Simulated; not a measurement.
How the band gap of fluorite HgF₂ moves with the method

No measured value is used here.

```
level (code)                   value (eV)
-----------------------------  ----------
LDA+SOC                        ?
PBEsol                      0.80
r²SCAN                      1.50
B3LYP (VWN-RPA form)        3.08
HSE06+SOC                      ?
Hartree–Fock               12.76
```

Task: Some entries are withheld; supply them.

Result: 
- LDA+SOC, value (eV): 0.27 (direct)
- HSE06+SOC, value (eV): 2.47 (direct)

Computed values are for a static lattice. Spin–orbit coupling is included only where a level's name says +SOC; with heavier elements it mostly lowers gaps and can invert bands.  Values are at the measured cell. Cutoffs and k meshes differ between the levels. The program's density-functional and Hartree–Fock values are scalar-relativistic unless marked +SOC, with PAW data made under PBE.
